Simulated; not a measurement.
**Response to strain in CdIn2Te4**

The parent structure is CdIn2Te4 (space group I-4, No. 82; a = 6.2338 Å, c = 12.4200 Å). Axes: x, y, z lie along a, b, c of the conventional cell.

Strains are applied to the cell and any free atomic positions relax.

Calculations: PBEsol (plane waves to 420 eV, PAW, no SOC).

Notes on the quantities. energy relative to the base: free energy F.

```tsv
uniaxial strain ε_xx (%)	energy relative to the base (meV/atom)
-3	3.8
-2.25	?
-1.5	0.9
-0.75	0.2
0	0.0
```

Problem. Fit ΔE = Aε² + Bε³ (ε in %) to the rows shown and predict the withheld row.

Solution. Least squares on the printed values gives A = 0.372 and B = -0.017 meV/atom (largest residual 0.0 meV/atom); this predicts 2.1 meV/atom, and the run gives 2.1 meV/atom, in agreement.

Whether these cells are dynamically stable was not tested.

The program is a quantum-chemistry and plane-wave code.
